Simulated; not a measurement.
The reference is VN in the rock salt structure (space group Fm-3m, No. 225; a = 4.103 Å; weakly magnetic (sensitive to the mesh)).

The values are results of an electronic-structure code, r2SCAN, PAW, cutoff 500 eV, no spin-orbit coupling, not measurements.

Before the change:

| Item | Result |
|---|---|
| Pressure | 0.0 GPa |
| Band gap | zero |

One thing is altered: an isotropic linear strain of −1.28 %; the atoms relax in the strained cell.

Question: What happens to the pressure, energy relative to the base and band gap?

Answer: The pressure goes from zero to 13.3 GPa; the energy grows by 13 meV/atom; the band gap stays zero.

Other magnetic orders, which the real material may have, were not ruled out. Whether these cells are dynamically stable was not tested. Seeded moments were not kept for the base.
